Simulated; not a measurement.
The parent structure is MnO in the rock salt structure (space group Fm-3m, No. 225; a = 4.4405 Å; ferromagnetic).

(Cell as relaxed with PBE.)

Levels (PAW): PBE (420 eV, spin-orbit coupling left out); r2SCAN (500 eV, scalar-relativistic without spin-orbit coupling).

Each level relaxes its own structure.

```json
[
 {"quantity": "volume per atom", "PBE": "10.94 Å³", "r2SCAN": "…"},
 {"quantity": "lattice parameter a", "PBE": "4.440 Å", "r2SCAN": "…"},
 {"quantity": "band gap", "PBE": "zero", "r2SCAN": "…"},
 {"quantity": "magnetic state", "PBE": "ferromagnetic", "r2SCAN": "…"},
 {"quantity": "largest site moment", "PBE": "4.03 μB", "r2SCAN": "…"}
]
```

Task: Predict the r2SCAN column.

Result: 
- volume per atom, r2SCAN: 11.02 Å³
- lattice parameter a, r2SCAN: 4.450 Å
- band gap, r2SCAN: zero
- magnetic state, r2SCAN: ferromagnetic
- largest site moment, r2SCAN: 4.27 μB

PBE's volume per atom lies 0.073 Å³ below r2SCAN's (0.7 %); PBE's lattice parameter a lies 0.010 Å below r2SCAN's (0.2 %); PBE's largest site moment lies 0.235 μB below r2SCAN's; the two agree on the band gap and magnetic state. Neither level is exact; r2SCAN is the comparison here, not a measurement.

No phonon test of stability was made. No Hubbard U is applied and the magnetic state is the run's own (MnO ferromagnetic); small cells can't hold the antiferromagnetic order that many such compounds have, so gaps and moments can be off. In its common phase, real MnO is an antiferromagnetic insulator at low temperature.
